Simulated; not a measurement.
## KTaO3, element substitutions

Take KTaO3 in the cubic perovskite structure (space group Pm-3m, No. 221; a = 3.9853 Å) as the base.

Each row replaces one element on all its sites; the cell is relaxed within the cubic perovskite symmetry (Pm-3m), so octahedral tilts and off-centring are excluded.

Method: PBEsol (PAW, scalar-relativistic without spin-orbit coupling).

```json
[
 {"change": "base", "density": "7.03 g/cm³", "shortest interatomic distance": "1.993 Å"},
 {"change": "O → S", "density": "4.72 g/cm³", "shortest interatomic distance": "2.404 Å"},
 {"change": "K → Sc", "density": "…", "shortest interatomic distance": "…"},
 {"change": "O → Te", "density": "6.17 g/cm³", "shortest interatomic distance": "2.726 Å"}
]
```

Problem. Some entries are withheld; estimate them.

Solution. 
- K → Sc, density: 7.36 g/cm³
- K → Sc, shortest interatomic distance: 1.977 Å

The magnetic state is the one reached from the starting moments; the real material's order can differ, and small cells can't hold many antiferromagnetic ones. No phonon test of stability was made. As relaxed here, KTaS3, ScTaO3 and KTaTe3 are hypothetical phases, not in the database extracts checked. No Hubbard U is applied, and correlation can decide whether such a compound is a metal. Spin-polarised in the final run: ScTaO3; the other runs are not. KTaS3 and KTaTe3 have a high density of states at the Fermi level and may be magnetic at this level.
